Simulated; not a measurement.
Cell and atoms of liquid or glassy (it is in mid-quench) Si₂₂O₃₉F₁₀: The frame is taken from the quench, at a set temperature of 2247 K (mean kinetic temperature of the ramp that ends there 2582 K), run with the CHGNet potential and a short-range wall. O and F atoms were pushed apart under 1.9 Å during the dynamics, to hinder bonds among them. The volume is set by the preparation, not predicted. It is a model cell: composition and starting density were chosen by hand, and all elements were melted together. The stretch lasted under a few ps.

```xyz
71
Lattice="10.3411 0.0000 0.0000 0.0000 10.3411 0.0000 0.0000 0.0000 10.3411" Properties=species:S:1:pos:R:3 pbc="T T T"
Si     9.8574     4.8470     0.3563
Si     1.8111     2.0122     5.1014
Si     5.0810     0.6845     1.0099
Si     2.4569     8.3625     2.1016
Si     3.7791     5.3212     1.5915
Si     7.1421     2.1608     2.4249
Si     3.8794    10.3165     4.0882
Si     9.7135     1.6625     7.1003
Si     6.3879     9.4897     9.3613
Si     4.1509     7.4787     6.4260
Si     0.3789     4.7103     7.9168
Si    10.1698     7.5782     7.4067
Si     2.1413     9.4158     7.8276
Si     9.9096     6.0390     4.7897
Si     6.6148     6.5428     7.8630
Si     1.5308     3.1023     2.2111
Si     7.2775     5.1389     5.6422
Si     2.5984     0.6451     0.0763
Si    10.0075     7.2371     1.8339
Si     2.2963     4.8760     5.6175
Si     8.5820    10.0592     8.0377
Si     6.2552     4.5144     2.7922
O      4.9669     6.8131     7.7954
O      9.9276     6.1913     8.0497
O      8.6643     4.9469     5.1051
O      3.1850     8.9025     3.4241
O      3.0396     6.8498     1.6446
O      3.9970     1.6247     0.3853
O     10.0004     6.2884     3.1387
O      5.7714     2.9542     3.1648
O      7.8800    10.0557     9.6273
O      4.3996     0.4100     2.4475
O      1.6249     1.7328     0.7827
O      0.1229     3.8649     1.7663
O      0.6173     1.8221     6.0533
O      1.2475     8.2522     8.4202
O      0.1523     7.2197     5.6760
O      9.7719     1.0382     8.5446
O      0.7603     8.3792     2.4080
O      2.7093     9.4826     0.7517
O     10.0074     6.3419     0.4992
O      6.7504     8.0443     8.4506
O      3.4138     8.7511     7.0001
O      1.6989     5.0255     7.1615
O      3.1779     3.7973     2.1156
O      9.0683     8.6626     7.6526
O     10.0410     3.4337     7.2419
O      6.5879     1.4573     1.0566
O      5.4986     5.4831     1.7939
O      1.2141     2.5915     3.5989
O      3.2042     6.3228     5.7440
O      0.5337     4.5253     9.6121
O      2.5523     0.7823     4.5905
O      7.5794     3.8351     1.9872
O      5.3448     9.6018     0.1656
O      2.1983     0.3425     8.7817
O      6.1299     5.2377     4.3315
O      0.9655     4.9082     4.6700
O      7.7093     6.4532     6.7065
O      8.3463     0.6597     6.5893
O      2.7082     3.2654     5.6814
F      5.2797     8.0576     5.4457
F      8.8276     8.1179     1.6189
F      8.3059     4.5170     0.0439
F      5.9957     0.3029     8.0521
F      1.1711     9.5080     6.3508
F      6.8715     3.8626     6.6954
F      5.0442     0.3061     5.0188
F      3.8852     4.7647     0.0055
F      6.6979     5.1280     8.6171
F      7.8634     1.6488     3.9170
```

Method: PBE, scalar-relativistic without spin-orbit coupling (plane waves to 420 eV, PAW). Sampling: the zone centre alone; Fermi-Dirac width 0.1 eV; no spin polarisation.

Question: What static pressure (without the ions' kinetic part) does the frame have on this sampling and cutoff?

Answer: -1.15 GPa

Question: Give the forces on the atoms.

Answer: 
```json
[
 {"atom": "Si1", "Fx": "-1.66", "Fy": "-6.67", "Fz": "3.32"},
 {"atom": "Si2", "Fx": "-1.02", "Fy": "4.81", "Fz": "-2.38"},
 {"atom": "Si3", "Fx": "1.49", "Fy": "-0.05", "Fz": "2.24"},
 {"atom": "Si4", "Fx": "-1.39", "Fy": "1.16", "Fz": "-1.86"},
 {"atom": "Si5", "Fx": "0.82", "Fy": "-1.53", "Fz": "-3.58"},
 {"atom": "Si6", "Fx": "-1.67", "Fy": "4.61", "Fz": "2.97"},
 {"atom": "Si7", "Fx": "-2.24", "Fy": "-0.16", "Fz": "-6.17"},
 {"atom": "Si8", "Fx": "0.24", "Fy": "3.65", "Fz": "-1.86"},
 {"atom": "Si9", "Fx": "1.55", "Fy": "-0.69", "Fz": "-5.35"},
 {"atom": "Si10", "Fx": "1.11", "Fy": "-2.90", "Fz": "2.01"},
 {"atom": "Si11", "Fx": "-1.16", "Fy": "-0.66", "Fz": "3.33"},
 {"atom": "Si12", "Fx": "4.86", "Fy": "1.21", "Fz": "-1.32"},
 {"atom": "Si13", "Fx": "-1.39", "Fy": "-1.58", "Fz": "-3.50"},
 {"atom": "Si14", "Fx": "3.25", "Fy": "-3.89", "Fz": "-3.43"},
 {"atom": "Si15", "Fx": "-3.21", "Fy": "0.55", "Fz": "2.81"},
 {"atom": "Si16", "Fx": "0.86", "Fy": "0.21", "Fz": "-6.31"},
 {"atom": "Si17", "Fx": "-5.34", "Fy": "-1.23", "Fz": "1.93"},
 {"atom": "Si18", "Fx": "-0.97", "Fy": "2.01", "Fz": "1.15"},
 {"atom": "Si19", "Fx": "3.39", "Fy": "-0.31", "Fz": "2.55"},
 {"atom": "Si20", "Fx": "-1.43", "Fy": "0.56", "Fz": "2.45"},
 {"atom": "Si21", "Fx": "0.14", "Fy": "6.24", "Fz": "2.15"},
 {"atom": "Si22", "Fx": "1.22", "Fy": "-3.18", "Fz": "1.81"},
 {"atom": "O23", "Fx": "-1.22", "Fy": "-0.96", "Fz": "-3.56"},
 {"atom": "O24", "Fx": "-0.83", "Fy": "-2.23", "Fz": "0.26"},
 {"atom": "O25", "Fx": "6.02", "Fy": "0.56", "Fz": "-2.77"},
 {"atom": "O26", "Fx": "0.99", "Fy": "0.34", "Fz": "2.10"},
 {"atom": "O27", "Fx": "0.18", "Fy": "-0.94", "Fz": "0.59"},
 {"atom": "O28", "Fx": "-1.14", "Fy": "-1.05", "Fz": "-3.15"},
 {"atom": "O29", "Fx": "-1.91", "Fy": "0.01", "Fz": "1.40"},
 {"atom": "O30", "Fx": "-0.12", "Fy": "-0.80", "Fz": "-0.32"},
 {"atom": "O31", "Fx": "0.62", "Fy": "-0.40", "Fz": "-1.86"},
 {"atom": "O32", "Fx": "0.80", "Fy": "-0.36", "Fz": "3.17"},
 {"atom": "O33", "Fx": "-1.00", "Fy": "1.11", "Fz": "1.97"},
 {"atom": "O34", "Fx": "0.28", "Fy": "1.48", "Fz": "-2.08"},
 {"atom": "O35", "Fx": "-1.51", "Fy": "-2.88", "Fz": "0.51"},
 {"atom": "O36", "Fx": "-2.80", "Fy": "-2.34", "Fz": "-0.63"},
 {"atom": "O37", "Fx": "-1.44", "Fy": "1.45", "Fz": "2.90"},
 {"atom": "O38", "Fx": "-0.41", "Fy": "-2.62", "Fz": "0.59"},
 {"atom": "O39", "Fx": "2.77", "Fy": "-0.95", "Fz": "-2.01"},
 {"atom": "O40", "Fx": "-0.57", "Fy": "-1.35", "Fz": "1.24"},
 {"atom": "O41", "Fx": "0.76", "Fy": "5.32", "Fz": "1.74"},
 {"atom": "O42", "Fx": "0.54", "Fy": "3.07", "Fz": "3.09"},
 {"atom": "O43", "Fx": "-0.57", "Fy": "2.00", "Fz": "1.00"},
 {"atom": "O44", "Fx": "1.78", "Fy": "0.56", "Fz": "-0.22"},
 {"atom": "O45", "Fx": "-2.21", "Fy": "2.11", "Fz": "0.90"},
 {"atom": "O46", "Fx": "0.36", "Fy": "-1.75", "Fz": "-0.88"},
 {"atom": "O47", "Fx": "-2.65", "Fy": "-0.91", "Fz": "1.02"},
 {"atom": "O48", "Fx": "0.22", "Fy": "-1.17", "Fz": "1.17"},
 {"atom": "O49", "Fx": "-3.24", "Fy": "0.84", "Fz": "0.02"},
 {"atom": "O50", "Fx": "0.01", "Fy": "-2.29", "Fz": "3.86"},
 {"atom": "O51", "Fx": "0.41", "Fy": "-0.93", "Fz": "-1.24"},
 {"atom": "O52", "Fx": "2.48", "Fy": "-1.98", "Fz": "-5.01"},
 {"atom": "O53", "Fx": "3.28", "Fy": "-3.56", "Fz": "-0.53"},
 {"atom": "O54", "Fx": "0.27", "Fy": "-1.31", "Fz": "2.08"},
 {"atom": "O55", "Fx": "-0.77", "Fy": "0.10", "Fz": "1.33"},
 {"atom": "O56", "Fx": "1.47", "Fy": "0.79", "Fz": "0.97"},
 {"atom": "O57", "Fx": "2.34", "Fy": "0.34", "Fz": "1.62"},
 {"atom": "O58", "Fx": "-0.47", "Fy": "1.87", "Fz": "0.59"},
 {"atom": "O59", "Fx": "-1.97", "Fy": "-1.15", "Fz": "-2.53"},
 {"atom": "O60", "Fx": "1.65", "Fy": "0.46", "Fz": "1.59"},
 {"atom": "O61", "Fx": "1.24", "Fy": "0.67", "Fz": "-0.77"},
 {"atom": "F62", "Fx": "-0.25", "Fy": "-0.37", "Fz": "-0.31"},
 {"atom": "F63", "Fx": "-4.28", "Fy": "2.74", "Fz": "-0.43"},
 {"atom": "F64", "Fx": "2.04", "Fy": "0.48", "Fz": "-0.97"},
 {"atom": "F65", "Fx": "0.01", "Fy": "-2.24", "Fz": "2.04"},
 {"atom": "F66", "Fx": "0.92", "Fy": "1.19", "Fz": "1.78"},
 {"atom": "F67", "Fx": "0.38", "Fy": "1.85", "Fz": "-2.73"},
 {"atom": "F68", "Fx": "1.20", "Fy": "-0.28", "Fz": "1.14"},
 {"atom": "F69", "Fx": "-0.49", "Fy": "1.72", "Fz": "1.39"},
 {"atom": "F70", "Fx": "0.01", "Fy": "1.66", "Fz": "0.59"},
 {"atom": "F71", "Fx": "-0.59", "Fy": "-0.01", "Fz": "-3.57"}
]
```
(forces in eV/Å)
